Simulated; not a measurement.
The reference is WS2 in the 2H-MoS2 type structure (space group P6_3/mmc, No. 194; a = 3.154 Å, c = 12.141 Å; layered, stacked along the Cartesian z axis). Axes: x lies along a and z along c of the hexagonal cell.

(Cell as relaxed with PBE-D3(BJ).)

Levels (PAW, earlier PAW set): PBE-D3(BJ) (420 eV, without spin-orbit coupling); r2SCAN+rVV10 (500 eV, without spin-orbit coupling).

Each level relaxes its own structure.

```
base                 PBE-D3(BJ)  r2SCAN+rVV10
-------------------  ----------  ------------
volume per atom        17.44 Å³      18.12 Å³
lattice parameter a     3.154 Å       3.170 Å
band gap                0.88 eV       1.13 eV
```

The change: a pure shear with ε_xz = ε_zx = 0.0196; the atoms relax in the strained cell.

| quantity | PBE-D3(BJ) | r2SCAN+rVV10 |
|---|---|---|
| valence-band top at Γ (three highest levels, from the VBM) | 0.00, -1.31, -1.42 eV | (withheld) |
| stress (xx, yy, zz, yz, xz, xy; compression positive) | (0.01, 0.10, 0.25, 0.00, -0.77, 0.00) GPa | (withheld) |
| energy relative to the base (free energy F) | +1.7 meV/atom | (withheld) |

Question: What does r2SCAN+rVV10 give?

Answer: 
- valence-band top at Γ (three highest levels, from the VBM), r2SCAN+rVV10: 0.00, -1.18, -1.71 eV
- stress (xx, yy, zz, yz, xz, xy; compression positive), r2SCAN+rVV10: (-0.01, 0.07, 0.19, 0.00, -0.57, 0.00) GPa
- energy relative to the base (free energy F), r2SCAN+rVV10: +1.3 meV/atom

PBE-D3(BJ)'s energy relative to the base lies 0.4 meV/atom above r2SCAN+rVV10's. Neither level is exact; r2SCAN+rVV10 is the comparison here, not a measurement.

With W present, leaving out spin-orbit coupling can change the band edges. Whether these cells are dynamically stable was not tested.
